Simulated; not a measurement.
Base system: HfO$_{2}$ in the fluorite structure (space group Fm-3m, No. 225; a = 5.098 Å). Axes: x, y, z lie along the cube axes.

Computed with PBE (PAW, scalar-relativistic without spin-orbit coupling), earlier PAW set.

Free-standing slabs (3 atom(s) a layer) normal to [111] with 15 Å of vacuum; in-plane cell held at bulk.

One change was made to it. Results:

The gap character amounts to direct at M; the shortest interatomic distance falls by 0.061 Å, from 2.208 Å to 2.147 Å; the band gap increases by 0.147 eV (3.75 eV → 3.89 eV).

Name the change that was made.
A) 6 layers
B) 1 layer
C) 3 layers

A, 6 layers. For comparison, the band gap in the other runs: 1 layer gives 3.55 eV; 3 layers gives 4.12 eV.

With Hf present, leaving out spin-orbit coupling can change the band edges. No phonon test of stability was made. This is not the structure that HfO2 has at room temperature and ambient pressure. Labels are those of the standard path for the cell's own space group.
